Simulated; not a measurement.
# A computed series for ZnF2: response to strain

Consider ZnF₂ in the rutile structure (space group P4_2/mnm, No. 136; a = 4.7173 Å, c = 3.1285 Å).

Strains are applied to the cell and any free atomic positions relax.

The values are results of DFT with PBEsol, PAW potentials and a 420 eV plane-wave cutoff, no spin-orbit coupling, not measurements.

Notes on the quantities. pressure: mean of the normal stresses, compression positive.

```csv
change,pressure,smallest direct gap,band gap
base,0.00 GPa,3.45 eV,3.45 eV
isotropic strain +0.60 %,-1.93 GPa,–,3.44 eV
isotropic strain +1.20 %,-3.68 GPa,3.43 eV,3.42 eV
isotropic strain +1.80 %,-5.27 GPa,3.43 eV,3.39 eV
isotropic strain +2.40 %,-6.68 GPa,3.43 eV,3.36 eV
isotropic strain +3.00 %,-7.97 GPa,3.42 eV,3.33 eV
```

No phonon test of stability was made.
